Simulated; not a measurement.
Method: PBE (plane waves to 420 eV, PAW).

Host crystal: wurtzite GaN, with a band gap (PBE, scalar-relativistic without spin-orbit coupling).

Electrostatic potential energy of an electron, averaged over planes parallel to the surface, in eV from the highest filled level, for Ru on the (0001) surface of wurtzite GaN (2x2 with 3 H on 4 top atoms; a constructed slab, bottom: 3 H on 4 bottom sites), one in a cell of 36 Å², started at the site 'bridge H-H (span 3.2 Å)':

```csv
z (Å),V (eV)
5.28,2.55
5.57,2.55
5.87,2.55
6.16,2.55
6.45,2.55
6.75,2.55
7.04,2.55
7.33,2.55
7.63,2.55
7.92,2.54
8.21,2.52
8.51,2.48
8.80,2.39
9.09,2.15
9.39,1.44
9.68,0.18
9.97,0.14
10.27,-3.23
10.56,-9.46
10.85,-12.57
11.15,-10.75
11.44,-8.01
11.73,-6.28
12.03,-3.29
12.32,-0.15
12.61,0.18
12.91,-3.96
13.20,-9.91
13.49,-12.18
13.79,-9.92
14.08,-7.53
14.37,-5.86
14.67,-2.79
14.96,0.20
15.25,0.19
15.55,-4.25
15.84,-10.07
16.13,-11.91
16.43,-9.50
16.72,-7.32
17.01,-5.62
17.31,-2.50
17.60,0.37
17.89,0.14
18.19,-4.52
18.48,-10.18
18.77,-11.68
19.07,-9.19
19.36,-7.11
19.65,-5.38
19.95,-2.29
20.24,0.30
20.53,-0.34
20.83,-4.85
21.12,-9.42
21.41,-10.75
21.71,-8.55
22.00,-6.40
22.29,-4.54
22.59,-2.17
22.88,0.45
23.17,0.95
23.47,-1.06
23.76,-3.47
24.05,-2.35
24.35,0.25
24.64,2.58
24.93,3.77
25.23,4.20
25.52,4.38
25.81,4.47
26.11,4.50
26.40,4.52
26.69,4.53
26.99,4.53
27.28,4.53
27.57,4.53
27.87,4.53
28.16,4.53
```

Model: 47-atom slab, 13.8 Å thick at the start with caps and adatoms under the adsorbate (thin: gaps and levels are the slab's own), 4x4x1 mesh, Fermi-Dirac 0.01 eV, dipole correction, 23 atoms held, the rest relaxed; no symmetry held; spin-polarised, ending with about 2.0 μB a cell; orders that need a larger cell were not tried, no spin-orbit, no U, no dispersion correction. At the end it is bonded to 3 Ga + 3 H. In PBE it is, or lies within 0.03 eV of, the lowest of the starts that converged.

Problem. The surface cell has an area of 35.88 Å². What dipole along the normal does the step between the two vacuum levels imply?

Solution. the top vacuum level lies 1.98 eV above the bottom one; p = −ε₀ A ΔV (ε₀ = 0.005526 e/(V·Å)) gives -0.39 e·Å a cell.
